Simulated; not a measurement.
Unnamed-code run on a (110) slab of Hf (cut from a parent of space group no. 194; 20 atoms in the cell): self-consistent single point.

Level of theory: LDA (PW92), PAW files made with PBE (plane waves; the unnamed code).

The change in words: vacuum of 3 angstrom (first run: 14 Å). Reference geometry:
```xyz
20
Lattice="5.3772 0.0000 0.0000 0.0000 9.9888 0.0000 0.0000 0.0000 20.3644" Properties=species:S:1:pos:R:3 pbc="T T T"
Hf     4.9291     0.0000     7.0000
Hf     4.9291     4.9944     7.0000
Hf     1.3443     7.4916     7.0000
Hf     3.1367     2.4972     7.0000
Hf     2.2405     0.0000     8.5911
Hf     2.2405     4.9944     8.5911
Hf     4.0329     7.4916     8.5911
Hf     0.4481     2.4972     8.5911
Hf     4.9291     0.0000    10.1822
Hf     4.9291     4.9944    10.1822
Hf     1.3443     7.4916    10.1822
Hf     3.1367     2.4972    10.1822
Hf     2.2405     0.0000    11.7733
Hf     2.2405     4.9944    11.7733
Hf     4.0329     7.4916    11.7733
Hf     0.4481     2.4972    11.7733
Hf     4.9291     0.0000    13.3644
Hf     4.9291     4.9944    13.3644
Hf     1.3443     7.4916    13.3644
Hf     3.1367     2.4972    13.3644
```

Reference input (self-consistent single point, DFT, LDA (PW92), plane waves, PAW files made with PBE): basis.ecutwfc = 420 eV; kpoints.mp_grid.grid = 5 3 1; hamiltonian.xc = lda; hamiltonian.pseudopotentials = {kind: paw} (the program's default PAW files); scf.occupations.method = gaussian; scf.occupations.width = 0.1 eV. This run's input differs from it in these lines:

Unnamed-code input:
```diff
@@ -5,12 +5,12 @@
     - [0.000000, 9.988805, 0.000000]
-    - [0.000000, 0.000000, 20.364400]
+    - [0.000000, 0.000000, 9.364404]
   atoms:
-    - { symbol: Hf, position: [0.916667, 0.000000, 0.343737] }
-    - { symbol: Hf, position: [0.916667, 0.500000, 0.343737] }
-    - { symbol: Hf, position: [0.250000, 0.750000, 0.343737] }
-    - { symbol: Hf, position: [0.583333, 0.250000, 0.343737] }
-    - { symbol: Hf, position: [0.416667, 0.000000, 0.421869] }
-    - { symbol: Hf, position: [0.416667, 0.500000, 0.421869] }
-    - { symbol: Hf, position: [0.750000, 0.750000, 0.421869] }
-    - { symbol: Hf, position: [0.083333, 0.250000, 0.421869] }
+    - { symbol: Hf, position: [0.916667, 0.000000, 0.160181] }
+    - { symbol: Hf, position: [0.916667, 0.500000, 0.160181] }
+    - { symbol: Hf, position: [0.250000, 0.750000, 0.160181] }
+    - { symbol: Hf, position: [0.583333, 0.250000, 0.160181] }
+    - { symbol: Hf, position: [0.416667, 0.000000, 0.330092] }
+    - { symbol: Hf, position: [0.416667, 0.500000, 0.330092] }
+    - { symbol: Hf, position: [0.750000, 0.750000, 0.330092] }
+    - { symbol: Hf, position: [0.083333, 0.250000, 0.330092] }
     - { symbol: Hf, position: [0.916667, 0.000000, 0.500000] }
@@ -19,10 +19,10 @@
     - { symbol: Hf, position: [0.583333, 0.250000, 0.500000] }
-    - { symbol: Hf, position: [0.416667, 0.000000, 0.578131] }
-    - { symbol: Hf, position: [0.416667, 0.500000, 0.578131] }
-    - { symbol: Hf, position: [0.750000, 0.750000, 0.578131] }
-    - { symbol: Hf, position: [0.083333, 0.250000, 0.578131] }
-    - { symbol: Hf, position: [0.916667, 0.000000, 0.656263] }
-    - { symbol: Hf, position: [0.916667, 0.500000, 0.656263] }
-    - { symbol: Hf, position: [0.250000, 0.750000, 0.656263] }
-    - { symbol: Hf, position: [0.583333, 0.250000, 0.656263] }
+    - { symbol: Hf, position: [0.416667, 0.000000, 0.669908] }
+    - { symbol: Hf, position: [0.416667, 0.500000, 0.669908] }
+    - { symbol: Hf, position: [0.750000, 0.750000, 0.669908] }
+    - { symbol: Hf, position: [0.083333, 0.250000, 0.669908] }
+    - { symbol: Hf, position: [0.916667, 0.000000, 0.839819] }
+    - { symbol: Hf, position: [0.916667, 0.500000, 0.839819] }
+    - { symbol: Hf, position: [0.250000, 0.750000, 0.839819] }
+    - { symbol: Hf, position: [0.583333, 0.250000, 0.839819] }
 basis:
```

The program printed (abridged):

```
SCF iter   1: F=—  HF=-309544.904509 eV  |F-HF|=—  |Δ(HF+E_count)|=         —  Δρ=4.06e-2  dr2=7.34e1  ethr=3.10e-3  ⟨swp⟩=4.7  Hψ=5531  notcnv=0  defer=21
all-band conjugate gradients solve this SCF's bands
preconditioner: auto → LDOS
SCF iter   2: F=—  HF=-309540.194439 eV  |F-HF|=—  |Δ(HF+E_count)|=    4.71e0  Δρ=2.73e-2  dr2=1.01e1  ethr=3.10e-3  ⟨swp⟩=3.0  Hψ=3743  notcnv=0  defer=223
   [... lines left out ...]
SCF iter   9: F=—  HF=-309538.736537 eV  |F-HF|=—  |Δ(HF+E_count)|=   5.92e-4  Δρ=5.13e-5  dr2=7.99e-6  ethr=6.72e-9  ⟨swp⟩=2.3  Hψ=3425  notcnv=0  defer=221
SCF iter  10: F=—  HF=-309538.736539 eV  |F-HF|=—  |Δ(HF+E_count)|=   1.86e-6  Δρ=2.67e-5  dr2=2.34e-6  ethr=1.54e-9  ⟨swp⟩=2.5  Hψ=3297  notcnv=0  defer=221
SCF iter  11: F=—  HF=-309538.736540 eV  |F-HF|=—  |Δ(HF+E_count)|=   6.02e-7  Δρ=1.04e-5  dr2=3.30e-7  ethr=4.50e-10  ⟨swp⟩=2.2  Hψ=3204  notcnv=0  defer=221
SCF iter  12: F=-309538.736540 eV  HF=-309538.736540 eV  |F-HF|=2.31e-8  |Δ(HF+E_count)|=   1.76e-7  Δρ=3.85e-6  dr2=6.66e-8  ethr=1.92e-11  ⟨swp⟩=13.3  Hψ=10505  notcnv=0
SCF 1 converged in 12 iterations: F = -309538.736540 eV  dr2 = 6.66e-8
Free energy (F): -309538.736540 eV
Internal energy: -309538.596413 eV  (E = F + TS)
E sigma→0 (E₀):  -309538.666476 eV
Entropy (-TS):   -0.140127 eV (-7.006 meV/atom)
Fermi energy:    15.292254 eV
--- Forces (eV/Å), atoms counted from 1 ---
  atom   1  Hf     0.00000000     0.00000000     0.78110052
  atom   2  Hf    -0.00000000     0.00000000     0.78110052
  atom   3  Hf     0.31814310    -0.00000000     0.65325542
  atom   4  Hf    -0.31814310    -0.00000000     0.65325542
  atom   5  Hf     0.00000000     0.00000000     0.13123210
  atom   6  Hf     0.00000000     0.00000000     0.13123210
  atom   7  Hf    -0.15956020     0.00000000     0.07828054
  atom   8  Hf     0.15956020    -0.00000000     0.07828054
   [... lines left out ...]
  atom  20  Hf    -0.31814310    -0.00000000    -0.65325542
--- Stress (GPa, compression-positive) ---
       -7.408171       0.000000       0.000000
        0.000000      -6.901484       0.000000
        0.000000       0.000000      -7.201649
  P = ⅓ Tr σ = -7.1704 GPa (-71.704 kbar)
  The stress holds the Pulay correction. Without it, at fixed plane waves, as pw.x and ABINIT print it: P = -7.1984 GPa
```

The run converged in 12 iterations. Against the reference run the free energy goes down by 232 meV/atom and the largest force goes from 1.326 to 0.781 eV/Å.

The starting cell was generated: these elements placed on a structure prototype, without a prior relaxation; it need not be a known phase or ordering of this composition. The slab is cut from that crystal, and its faces are unrelaxed. Its lattice was rescaled in the plane by a random factor within 2.5 % of one. Spin-orbit coupling is off.

Cost on one core of a shared machine: roughly 40 s.
